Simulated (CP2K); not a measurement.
**A short convergence ladder for Br (Cm, 4 atoms in the cell)**

```
CELL_PARAMETERS angstrom
      4.00539     0.00000     0.00000
     -1.51497     3.70783     0.00000
      0.00000     0.00000     8.69384
ATOMIC_POSITIONS crystal
  Br 0.86100 0.86100 0.89475
  Br 0.63900 0.63900 0.38900
  Br 0.36100 0.36100 0.61100
  Br 0.13900 0.13900 0.11100
```

Base method: PBE, GPW, DZVP-MOLOPT-SR-GTH basis, GTH-PBE potentials (GTH_POTENTIALS) run with CP2K.

Base settings: CUTOFF = 400 Ry; REL_CUTOFF = 40 Ry; SMEAR/METHOD = FERMI_DIRAC; ELECTRONIC_TEMPERATURE = 232.09 K; KPOINTS/SCHEME = MACDONALD 3 3 2 0 0 0.25; XC_FUNCTIONAL = PBE; Br/BASIS_SET = DZVP-MOLOPT-SR-GTH-q7; Br/POTENTIAL = GTH-PBE-q7; METHOD = GPW; EPS_DEFAULT = 1e-10.

**The width of Fermi-Dirac smearing**

The mesh stays at the base's, so the ladder's end is converged at best in this setting alone.

Only quantities that move along the ladder and can be compared are tabulated; the gap is left out on so coarse a mesh.

```tsv
ELECTRONIC_TEMPERATURE	free energy less the last step's (meV/atom)	pressure (GPa)	largest difference of a force vector from the last step's (eV/Å)
11604.5 K	-647.55	10.40	2.510
5802.26 K	-92.71	5.89	0.764
2320.9 K	-1.15	4.21	0.030
1160.45 K	0.00	4.16	0.000
```

Widest ELECTRONIC_TEMPERATURE that holds the forces within 0.02 eV/Å: 1160.45 K; the step before is off by 0.030 eV/Å, while the base run at 232.09 K has the same largest force as the last step, 2.148 eV/Å.

Widest ELECTRONIC_TEMPERATURE that holds the free energy within 5 meV/atom of the last step, with all finer ones: 2320.9 K; the step before is off by 93 meV/atom.

Widest ELECTRONIC_TEMPERATURE that holds the pressure within 1 GPa of the last step, with all finer ones: 2320.9 K; the step before is off by 1.7 GPa.

On the base run: the starting cell has typed, rounded lattice constants, without a prior relaxation at this level. Its lattice was rescaled by up to half a per cent. One atom was moved a little off its site on purpose. Values carry the incompleteness of an atom-centred basis. In the base run, with a pressure of about 4 GPa the cell is away from its equilibrium volume at this level. In the base run, forces exceed 1 eV/Å.
